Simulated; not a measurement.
A self-consistent single point of a sheet of TiS₂ (3 atoms in the cell) with the unnamed code.

Computed with PBE (plane waves, PAW; the unnamed code).

```
CELL_PARAMETERS angstrom
      3.42375     0.00000     0.00000
     -1.71187     2.96505     0.00000
      0.00000     0.00000    16.78371
ATOMIC_POSITIONS crystal
  Ti 0.01259 0.99556 0.49333
  S  0.33485 0.66477 0.58329
  S  0.65257 0.33967 0.42339
```

Reference input (self-consistent single point, DFT, PBE, plane waves, default PAW files): basis.ecutwfc = 30.9 Ry; kpoints.mp_grid.grid = 11 11 1; hamiltonian.xc = pbe; hamiltonian.pseudopotentials = {kind: paw} (the program's default PAW files); scf.occupations.method = fermi_dirac; scf.occupations.width = 0.0037 Ry. This run's input differs from it in these lines:

Unnamed-code input:
```diff
@@ -12,3 +12,3 @@
 kpoints:
-  mp_grid: { grid: [11, 11, 1] }
+  mp_grid: { grid: [8, 8, 1], shift: [0.5, 0.5, 0.0] }
 hamiltonian:
```

Log, with long lists cut:

```
SCF iter   1: F=—  HF=-4307.388524 eV  |F-HF|=—  |Δ(HF+E_count)|=         —  Δρ=2.24e-3  dr2=4.06e-2  ethr=1.77e-3  ⟨swp⟩=8.3  Hψ=3371  notcnv=0
all-band conjugate gradients solve this SCF's bands
preconditioner: auto → none
SCF iter   2: F=—  HF=-4307.438851 eV  |F-HF|=—  |Δ(HF+E_count)|=   5.03e-2  Δρ=8.14e-3  dr2=5.63e-1  ethr=1.69e-4  ⟨swp⟩=3.5  Hψ=1288  notcnv=0
   [... lines left out ...]
SCF iter   5: F=—  HF=-4307.385088 eV  |F-HF|=—  |Δ(HF+E_count)|=   3.30e-4  Δρ=1.76e-4  dr2=1.16e-4  ethr=7.40e-6  ⟨swp⟩=2.0  Hψ=700  notcnv=0
SCF iter   6: F=—  HF=-4307.385132 eV  |F-HF|=—  |Δ(HF+E_count)|=   4.42e-5  Δρ=5.40e-5  dr2=2.35e-6  ethr=4.83e-7  ⟨swp⟩=2.0  Hψ=700  notcnv=0
SCF iter   7: F=—  HF=-4307.385134 eV  |F-HF|=—  |Δ(HF+E_count)|=   1.92e-6  Δρ=1.11e-5  dr2=1.29e-7  ethr=9.81e-9  ⟨swp⟩=2.3  Hψ=864  notcnv=0
SCF iter   8: F=-4307.385134 eV  HF=-4307.385134 eV  |F-HF|=1.17e-8  |Δ(HF+E_count)|=   5.37e-7  Δρ=2.26e-6  dr2=6.08e-9  ethr=4.17e-10  ⟨swp⟩=7.0  Hψ=2516  notcnv=0
SCF 1 converged in 8 iterations: F = -4307.385134 eV  dr2 = 6.08e-9
Free energy (F): -4307.385134 eV
Internal energy: -4307.384950 eV  (E = F + TS)
E sigma→0 (E₀):  -4307.385042 eV
Entropy (-TS):   -0.000185 eV (-0.062 meV/atom)
Fermi energy:    -1.116439 eV
--- Forces (eV/Å), atoms counted from 1 ---
  atom   1  Ti    -0.56386728     0.05722108     2.59019360
  atom   2  S     -0.20418817     0.07660141    -0.26444606
  atom   3  S      0.76805808    -0.13382358    -2.32575394
--- Stress (GPa, compression-positive) ---
        1.694523       0.797768      -1.137692
        0.797768       2.153147       0.256475
       -1.137692       0.256475       2.189331
  P = ⅓ Tr σ = 2.0123 GPa (20.123 kbar)
  The stress holds the Pulay correction. Without it, at fixed plane waves, as pw.x and ABINIT print it: P = 2.0092 GPa
```

The run converged in 8 iterations. Against the reference run the free energy stays essentially unchanged (within 1 meV/atom), the largest force hardly changes (2.649 to 2.651 eV/Å) and the gap on the mesh goes from 0.286 to 0.608 eV.

The starting cell was generated: these elements placed on a structure prototype, without a prior relaxation; it need not be a known phase or ordering of this composition. Its atoms were displaced at random. Forces in this geometry exceed 1 eV/Å. Another mesh or the band path of this cell gives a smaller gap, so this value is not converged in the mesh.
